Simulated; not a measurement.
Model: Si(100) 2x1 dimer surface, one row of 4 dimers, 5 layers, bottom layer H-capped and fixed, every top atom capped by H; cell 7.7 x 15.3 Å; two neighbouring H replaced by OH; about 5 Å thick over the host's atoms, 24 atoms held; the lower dihydride is canted and the layers over it are shifted sideways by a few tenths of an Å, alike in all states. All values below come from PBE-D3(BJ) (plane waves to 420 eV, PAW). Sampling: 2x1x1 k points. The slab states are spin-polarised. Results hold for this slab, coverage and mesh. No zero-point or entropy terms are included. Each state was relaxed from one prepared geometry.

End state of this step: H2O attacks the fragment of BCl3 (twice exchanged) and HCl forms. Atoms near the product:

| atom | x (Å) | y (Å) | z (Å) |
|---|---|---|---|
| H(30) | 8.772 | 4.448 | 9.003 |
| Si(32) | 9.059 | 8.319 | 7.656 |
| O(64) | 7.791 | 8.376 | 8.752 |
| B(a0) | 6.654 | 8.041 | 9.436 |
| Cl(a3) | 9.860 | 6.691 | 11.019 |
| O(c0) | 6.863 | 7.505 | 10.704 |
| H(c1) | 8.582 | 7.015 | 11.004 |
| H(c2) | 6.038 | 7.277 | 11.159 |

**Question.** What energy does it take to move HCl into the gas, one a cell, with the surface relaxed behind it, and what are its closest contacts before it leaves?

**Answer.** 0.40 eV. Its closest contacts to the rest of the cell: H(c1)...O(c0) 1.81 Å, H(c1)...H(c2) 2.56 Å, H(c1)...B(a0) 2.69 Å.
